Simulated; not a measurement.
AlP (F-43m), r2SCAN with spin-orbit coupling, rigid bands: Condition of this run: hydrostatic pressure -2 GPa (the target of the relaxation). band gap 1.95 eV, N_c = 1.73e19 cm⁻³ and N_v = 5.54e19 cm⁻³ at 300 K, conductivity masses of 0.343 mₑ (electrons) and 0.697 mₑ (holes). Take k_BT = 0.02585 eV.

Q: Find the intrinsic carrier density and the intrinsic Fermi level.

A: n_i = √(N_c N_v) exp(−E_g/2k_BT) = 3.10e19 × exp(−37.71) = 1.3e3 cm⁻³. The level lies (k_BT/2) ln(N_v/N_c) = 15 meV from mid-gap (positive towards the conduction band). Each 0.1 eV added to the gap lowers n_i by a factor of 6.9.

Q: What thermal injection velocity √(2k_BT/πm) limits a ballistic channel?

A: 9.19e6 cm/s for electrons and 6.44e6 cm/s for holes, a ratio of √(m_h/m_e) = 1.43, for dilute carriers.

Q: A film of it is 5 nm thick. Estimate the confinement energies in an infinite well.

A: ħ²π²/(2m t²) = 0.376 eV·nm²/(m/mₑ × t²) gives 43.9 meV for electrons and 21.6 meV for holes, so the gap would widen to about 2.02 eV. Finite barriers and nonparabolic bands lower this, and with several valleys or bands the heaviest mass along the normal sets the lowest level, not this average.

Rigid, parabolic bands with the computed gap; masses take one relaxation time for all states.
